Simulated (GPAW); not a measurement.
A self-consistent single point of ZnS (P6_3mc, 4 atoms in the cell) with GPAW.

Method of the run: PBE, GPAW PAW datasets PBE (gpaw-data 1.0.1) (plane waves; GPAW).

```
CELL_PARAMETERS angstrom
      3.82270     0.00000     0.00000
     -1.91135     3.31055     0.00000
      0.00000     0.00000     6.26070
ATOMIC_POSITIONS crystal
  Zn 0.33333 0.66667 0.00000
  Zn 0.66667 0.33333 0.50000
  S  0.33333 0.66667 0.37480
  S  0.66667 0.33333 0.87480
```

Reference input (self-consistent single point, DFT PBE, plane waves, GPAW PAW datasets PBE (gpaw-data 1.0.1)): mode = pw; ecut = 850 eV; xc = PBE; kpts = 7 7 4; mesh shift (steps) = 0 0 0; occupations.name = methfessel-paxton; occupations.width = 0.272 eV; occupations.order = 1; nbands = -10; symmetry.symmorphic = false; symmetry.tolerance = 0.0005; maxiter = 100. This run's input differs from it in these lines:

```diff
@@ -18,3 +18,3 @@
             occupations={'name': 'methfessel-paxton', 'width': 0.272, 'order': 1},
-            nbands=-10,
+            nbands=18,
             symmetry={'symmorphic': False, 'tolerance': 0.0005},
```

The program printed (abridged):

```
     iter     time        total  log10-change:
                         energy   eigst   dens
iter:   1 --:--:--   -13.980419
iter:   2 --:--:--   -14.150892   +0.40  -1.16
iter:   3 --:--:--   -13.850922   -0.02  -1.19
iter:   4 --:--:--   -13.840316   -0.88  -1.39
iter:   5 --:--:--   -14.097707   -1.06  -1.59
iter:   6 --:--:--   -13.869791   -0.71  -1.46
iter:   7 --:--:--   -13.842221   -1.61  -1.98
iter:   8 --:--:--   -13.848278   -2.02  -2.79
iter:   9 --:--:--   -13.862067   -2.38  -2.43
iter:  10 --:--:--   -13.848658c  -2.67  -2.14
iter:  11 --:--:--   -13.861667c  -2.58  -2.46
iter:  12 --:--:--   -13.865336c  -2.90  -2.30
   [... lines left out ...]
iter:  17 --:--:--   -13.847257c  -4.08  -3.69
iter:  18 --:--:--   -13.847044c  -5.11  -3.47
iter:  19 --:--:--   -13.846920c  -4.54  -3.59
iter:  20 --:--:--   -13.846925c  -5.42  -3.91
iter:  21 --:--:--   -13.846922c  -5.50  -4.01c
iter:  22 --:--:--   -13.846923c  -6.00  -4.11c
iter:  23 --:--:--   -13.846923c  -6.65  -4.16c
iter:  24 --:--:--   -13.846923c  -6.63  -4.20c
iter:  25 --:--:--   -13.846923c  -6.82  -4.36c
iter:  26 --:--:--   -13.846924c  -6.57  -4.39c
iter:  27 --:--:--   -13.846923c  -7.11  -4.37c
iter:  28 --:--:--   -13.846924c  -6.68  -4.42c
iter:  29 --:--:--   -13.846924c  -7.48c -4.52c
Converged after 29 iterations.

Dipole moment: (-0.000000, 0.000000, 3.425261) |e|*Ang

Energy contributions relative to reference atoms: (reference = -119437.893101)

Kinetic:        +21.886295
Potential:      -18.639988
External:        +0.000000
XC:             -17.259845
Entropy (-ST):   +0.000000
Local:           +0.166614
SIC:             +0.000000
--------------------------
Free energy:    -13.846924
Extrapolated:   -13.846924

Showing only first 2 kpts
 Kpt  Band  Eigenvalues  Occupancy
  0    16      3.72398    2.00000
  0    17      3.72400    2.00000

  1    16      3.58389    2.00000
  1    17      3.58391    2.00000

Fermi level: inf

Could not find a gap
Energy (eV): -13.846924

Forces in eV/Ang:
  0 Zn    0.00000   -0.00000    0.00635
  1 Zn    0.00000    0.00000    0.00635
  2 S     0.00000   -0.00000   -0.00582
  3 S     0.00000    0.00000   -0.00582

Stress tensor:
    -0.008716    -0.000000     0.000000
    -0.000000    -0.008716     0.000000
     0.000000     0.000000    -0.009423
Stress (GPa, Voigt): [-1.3965 -1.3965 -1.5097  0.      0.     -0.    ]
```

The run converged in 29 iterations. GPAW prints stress with tension positive. Against the reference run the free energy stays essentially unchanged (within 1 meV/atom), the pressure moves little (1.42 to 1.43 GPa) and the largest force goes from 0.012 to 0.006 eV/Å.

The starting cell comes from a database of published, mostly measured structures (it also holds non-ambient and calculated ones), without a prior relaxation at this level. The run gives no gap because it holds no empty band: the 36 valence electrons fill all 18 bands, so the Fermi level is printed as infinite. This does not show that the compound is a metal.

Cost on one core of a shared machine: roughly 90 s.
